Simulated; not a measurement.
Starting geometry of a relaxation of a model of amorphous Si40P4O90, as a machine-learned potential (CHGNet) left it. It is a model cell: composition and starting density were chosen by hand, and all elements were melted together.

```xyz
134
Lattice="12.7203 0.0000 0.0000 0.0000 12.7203 0.0000 0.0000 0.0000 12.7203" Properties=species:S:1:pos:R:3 pbc="T T T"
Si    10.4992     0.0522     0.8667
Si     6.8361    11.8243     7.5888
Si     1.3232    10.4895     2.5153
Si     6.5499     1.4836     9.3342
Si     5.5536     3.7773     3.3664
Si     6.1040    11.5493    10.3353
Si     0.5937    12.1928    12.5743
Si     9.9504    11.2882     3.5260
Si     9.5912    11.3906     6.3222
Si     9.7299     8.2120     3.1423
Si     5.8603     4.9780     0.4920
Si     2.5989     1.8487     8.2101
Si     5.0269     3.0656     7.2055
Si     7.3997     6.7941     2.3044
Si     1.0057     9.5009    11.3986
Si    10.0341     8.1551     6.1013
Si    12.1055    10.8975     7.5836
Si     8.5342     4.2303     3.6513
Si     9.4150     4.2594     6.5183
Si     1.1674     1.8559    10.8448
Si     3.9954     7.2391     0.1674
Si    12.6215     7.5669     2.7624
Si     5.2084     6.5673     4.4292
Si     5.1673     1.2353     4.6365
Si     7.2749    12.3040     2.8127
Si     9.3000     8.4224    11.1656
Si     8.6489     2.1117     1.4952
Si    11.9975     5.4761     8.0244
Si     8.3878     7.0944     8.7096
Si     8.1155    10.9600     0.0249
Si    11.9354     8.3954     9.4471
Si     1.5519    10.7037     5.3870
Si     7.4829     3.2442    11.6550
Si    12.5840     4.5861    10.8218
Si     6.5875     5.7353     6.9877
Si    12.6027     0.9147     8.4032
Si     3.8658    12.3573     6.6193
Si     9.5523     5.4908    11.0343
Si     0.2848     6.9112     5.7491
Si     4.1728     9.7382    11.7790
P     10.3266     1.5677     6.4695
P      4.3073     9.6017     1.9747
P      0.8890     6.9724     0.0302
P      3.0407     8.2038     5.8099
O      9.0551     5.8110     9.5115
O      8.3206     5.7143     3.0656
O      7.5506     2.3215    10.3251
O      5.6858     3.9923     1.7603
O     10.6149    11.4947     7.6107
O      8.3351    11.4813     3.7105
O      9.4890    11.8267     0.0220
O      9.7513     9.6972     6.1664
O     10.0342     1.5972     0.8468
O     11.1524     1.3585     7.8420
O      0.6842     3.3314    11.4642
O      8.4041     8.0673     2.1899
O      4.7394     2.3900     3.5616
O      7.2444     0.6062     8.1532
O      9.3120     2.7052     6.9628
O     11.7784     6.8945     8.8419
O      2.5630     9.7026    11.6814
O      2.6338    11.3400     6.3877
O      8.6686     9.4422    12.2784
O      7.9879     4.9414     6.8157
O      5.3920     4.6428     7.0730
O      0.0767     4.6177     9.2002
O     11.9002     0.1558     0.1009
O      0.7236     8.6068    10.0882
O      1.5323     0.6925    11.9720
O      0.1884     5.5636     6.6697
O      6.6832    10.9282     8.9582
O      9.2715     7.4361     7.3724
O      6.0626     0.0911     3.8351
O      0.1558    10.5735     6.1776
O      4.4355     5.7168     0.2310
O      7.9301     1.0126     2.4137
O      9.4810     6.9217    11.8435
O      0.4153     5.9641    11.7069
O      7.6038     2.3480     0.2738
O      3.9008     8.6490     6.9050
O      1.0831     1.7101     7.6165
O      6.1907     6.6699     5.7152
O      4.7629     5.0331     4.0504
O     10.8261     8.7707    10.6019
O      9.3147     0.4187     6.3208
O      7.1610    11.4073    11.5321
O      0.4203     6.8056     4.1056
O     10.2092     9.7489     3.0655
O      5.2998     9.8814     3.0028
O      8.6577     4.3472    11.7053
O     10.6576    12.2131     2.3829
O      6.8515     6.7088     8.2804
O     11.9539     9.4488     8.2654
O      2.4491     2.0840     9.8429
O      9.1027     3.3723     2.4034
O      6.9291     6.1785     0.8493
O      5.3649    11.7780     6.8495
O      4.0971     8.0516     1.5798
O      6.0675     7.1438     3.1725
O      1.0727    11.4785     1.2493
O      1.2218    11.3345     3.9030
O     11.0180     4.7723    11.1184
O     11.6554     7.7733     6.0457
O     11.2172     1.9381     5.3560
O      2.3961     7.0314    12.5393
O      4.7480    10.6996    10.6607
O      3.3876     3.0164     7.3789
O      9.5852     4.3437     4.8885
O      3.8476     0.4769     5.2065
O      4.6517     8.1607    11.7155
O      0.2465    12.0329     8.3892
O      6.1145     4.1341    11.8454
O      7.2526    11.3684     1.3994
O      0.3313    10.9573    11.5055
O     11.0355     7.4057     2.5193
O      3.7625     7.3373     4.6738
O      9.4520     7.6394     4.6496
O      5.6146     2.6029     8.6461
O     10.6133     4.8648     7.4485
O      0.5538     6.5979     1.4923
O      0.3539     8.4214    12.5581
O     12.5993     1.3540     9.9812
O      5.6468     2.1221     5.9875
O     10.5744    11.6195     4.9536
O      5.6919     0.4110    10.2380
O      7.0465     3.6499     4.0448
O      2.2906     9.2866     4.9181
O      4.5705    10.2985     0.5613
O      8.3583     8.3082     9.8184
O      1.7663     7.3907     6.2961
O      2.8559    10.0070     2.3158
O      7.9496    11.2104     6.6258
O      0.4330     9.0990     2.5719
O      3.4631     0.4854     7.9598
```

Level of theory: PBE, scalar-relativistic without spin-orbit coupling (plane waves to 420 eV, PAW). Sampling: the zone centre alone; Fermi-Dirac width 0.02 eV; no spin polarisation. The cell may change its volume and shape.

Bonds are counted up to Si-Si 2.60 Å, Si-P 2.55 Å, Si-O 1.92 Å, P-P 2.50 Å, P-O 2.08 Å, O-O 1.58 Å. Two cations that share two anions don't count as bonded, nor two that share one unless they lie closer than Si-Si 2.38 Å, Si-P 2.33 Å, P-P 2.29 Å.

Problem. What does the relaxation do?

Solution. The energy falls by 19 meV/atom in 30 steps, and the largest force component goes from 0.49 to 0.019 eV/Å. The calculation finished and met its thresholds. The volume changes by +3.5 %, to 2131.0 Å³ (the energy change holds a step of up to some meV/atom where a fresh plane-wave basis is taken at the new cell). Stress components of up to 0.0 GPa stay. Mean coordination at one set of cut-offs (metal atoms count anions alone where O, N, F or Cl are present): Si 4.03 to 4.03, P 4.00 to 4.00, O 1.97 to 1.97. A later run seeded with moments lost them.

Problem. How do the atoms move (Å, apart from the cell's own change and a common shift)?

Solution. 
| atom | dx | dy | dz |
|---|---|---|---|
| O79 | 1.19 | 0.11 | -0.46 |
| O50 | 0.36 | 0.90 | -0.34 |
| O61 | 0.36 | -0.38 | -0.81 |
| O88 | -0.86 | 0.11 | -0.31 |
| O112 | 0.32 | -0.58 | 0.50 |
| O114 | 0.76 | 0.06 | -0.04 |
| O76 | -0.29 | 0.31 | -0.59 |
| O53 | 0.28 | -0.33 | 0.58 |
| O131 | -0.35 | -0.30 | -0.51 |
| O80 | -0.56 | 0.13 | 0.35 |
| O91 | 0.32 | -0.53 | -0.16 |
| O106 | 0.47 | -0.38 | -0.14 |
| O121 | 0.58 | 0.15 | -0.17 |
| O65 | 0.08 | -0.10 | 0.60 |
| O96 | 0.03 | -0.45 | 0.40 |
| O90 | -0.21 | 0.19 | -0.51 |
| O89 | -0.53 | 0.14 | -0.18 |
| O67 | -0.08 | -0.49 | -0.27 |
| O52 | -0.15 | 0.08 | 0.53 |
| Si40 | 0.21 | -0.35 | -0.36 |
| O48 | -0.48 | 0.03 | 0.21 |
| O82 | -0.13 | -0.21 | 0.45 |
| O46 | -0.10 | -0.07 | 0.49 |
| O124 | -0.15 | -0.45 | -0.14 |
| Si15 | 0.39 | -0.01 | -0.30 |
| O83 | -0.04 | -0.12 | 0.47 |
| Si25 | 0.11 | 0.42 | -0.19 |
| Si23 | -0.06 | -0.16 | 0.44 |
| O116 | -0.03 | -0.14 | 0.44 |
| Si14 | -0.08 | -0.26 | 0.37 |
| O99 | -0.10 | -0.18 | 0.40 |
| O69 | -0.30 | 0.26 | 0.19 |
| O132 | 0.01 | 0.20 | -0.39 |
| O87 | -0.17 | 0.35 | -0.19 |
| O118 | -0.18 | -0.17 | 0.35 |
| O110 | 0.13 | -0.34 | -0.22 |
| O130 | -0.34 | 0.23 | -0.06 |
| O128 | -0.14 | -0.26 | -0.28 |
| O117 | -0.14 | 0.38 | 0.00 |
| O70 | -0.19 | 0.19 | -0.30 |
| O133 | -0.27 | 0.29 | -0.07 |
| O75 | 0.32 | -0.13 | -0.21 |
| O56 | -0.16 | -0.35 | 0.10 |
| O120 | -0.07 | 0.33 | -0.21 |
| O105 | 0.16 | -0.35 | -0.09 |
| Si35 | 0.00 | -0.15 | 0.36 |
| P42 | -0.26 | -0.11 | -0.27 |
| O108 | -0.16 | -0.35 | 0.03 |
| Si13 | -0.02 | -0.03 | 0.39 |
| Si22 | -0.15 | 0.31 | -0.14 |
| O115 | -0.11 | 0.34 | -0.07 |
| Si33 | 0.34 | -0.09 | -0.10 |
| O73 | 0.21 | 0.29 | 0.02 |
| O71 | 0.27 | 0.04 | -0.24 |
| Si11 | 0.01 | -0.26 | 0.23 |
| O45 | 0.23 | 0.22 | -0.11 |
| O107 | 0.01 | -0.01 | 0.34 |
| O55 | -0.20 | 0.25 | -0.13 |
| O92 | 0.08 | -0.05 | 0.33 |
| Si39 | -0.23 | 0.20 | -0.15 |
| O66 | -0.18 | 0.20 | -0.19 |
| Si21 | 0.13 | -0.23 | -0.20 |
| O78 | 0.02 | 0.22 | -0.24 |
| O49 | 0.19 | 0.17 | -0.20 |
| Si27 | 0.29 | 0.00 | -0.14 |
| Si1 | 0.12 | -0.28 | 0.05 |
| O93 | -0.15 | 0.23 | 0.14 |
| P44 | -0.23 | 0.04 | 0.19 |
| Si10 | -0.26 | 0.13 | -0.07 |
| P43 | 0.20 | 0.11 | -0.19 |
| O60 | -0.08 | 0.20 | -0.19 |
| Si6 | 0.23 | -0.15 | -0.08 |
| Si28 | -0.11 | 0.15 | -0.20 |
| Si34 | -0.10 | 0.21 | -0.14 |
| O103 | -0.23 | 0.14 | -0.03 |
| O58 | -0.20 | 0.00 | -0.18 |
| Si20 | -0.19 | 0.13 | 0.13 |
| Si16 | -0.18 | 0.17 | 0.08 |
| O125 | 0.12 | -0.21 | 0.07 |
| O100 | -0.02 | 0.23 | 0.07 |
| Si5 | -0.14 | -0.06 | 0.18 |
| O94 | -0.10 | -0.05 | 0.21 |
| O64 | -0.04 | -0.15 | 0.18 |
| O74 | 0.19 | -0.13 | 0.04 |
| O101 | 0.22 | -0.07 | 0.02 |
| O59 | 0.14 | 0.00 | 0.18 |
| O98 | 0.08 | -0.12 | -0.18 |
| O57 | -0.07 | -0.01 | 0.22 |
| O68 | -0.08 | 0.08 | -0.19 |
| O102 | -0.06 | 0.21 | 0.02 |
| O123 | -0.02 | 0.08 | 0.20 |
| O86 | 0.19 | -0.07 | -0.09 |
| Si2 | -0.01 | -0.01 | -0.21 |
| Si8 | -0.08 | -0.01 | -0.19 |
| O109 | 0.19 | -0.04 | 0.08 |
| O119 | -0.02 | 0.07 | -0.19 |
| O47 | 0.02 | -0.18 | -0.09 |
| O63 | -0.01 | 0.06 | 0.19 |
| O72 | -0.18 | 0.01 | -0.08 |
| O85 | 0.18 | 0.00 | 0.06 |
| O81 | 0.09 | -0.07 | 0.15 |
| O77 | -0.15 | 0.09 | 0.05 |
| O127 | 0.17 | -0.06 | -0.01 |
| Si4 | -0.09 | -0.14 | 0.07 |
| Si24 | 0.05 | 0.10 | 0.14 |
| Si38 | -0.05 | 0.14 | -0.10 |
| Si18 | -0.13 | -0.11 | 0.07 |
| Si3 | -0.10 | 0.09 | -0.12 |
| Si12 | 0.01 | -0.04 | 0.17 |
| O126 | -0.11 | -0.09 | -0.09 |
| Si32 | 0.16 | -0.04 | -0.02 |
| P41 | 0.13 | -0.03 | 0.10 |
| Si31 | -0.07 | 0.14 | -0.03 |
| O129 | 0.04 | 0.10 | 0.12 |
| O95 | -0.06 | 0.08 | -0.12 |
| O97 | 0.00 | -0.15 | -0.04 |
| O54 | 0.11 | 0.07 | 0.07 |
| O104 | 0.10 | -0.10 | 0.04 |
| O122 | -0.07 | 0.05 | 0.12 |
| O51 | -0.09 | 0.09 | 0.07 |
| O113 | -0.07 | 0.11 | 0.04 |
| Si19 | -0.02 | -0.12 | 0.06 |
| O84 | -0.02 | -0.01 | 0.13 |
| O62 | 0.07 | 0.09 | -0.06 |
| Si26 | 0.00 | 0.03 | 0.11 |
| O134 | 0.07 | 0.02 | 0.07 |
| Si29 | 0.03 | 0.07 | 0.06 |
| Si7 | 0.08 | 0.05 | 0.00 |
| Si37 | 0.08 | -0.04 | 0.00 |
| Si30 | -0.01 | 0.08 | 0.02 |
| Si36 | 0.03 | 0.02 | 0.06 |
| Si17 | 0.05 | 0.03 | 0.01 |
| O111 | 0.00 | 0.05 | 0.01 |
| Si9 | 0.03 | 0.02 | 0.00 |
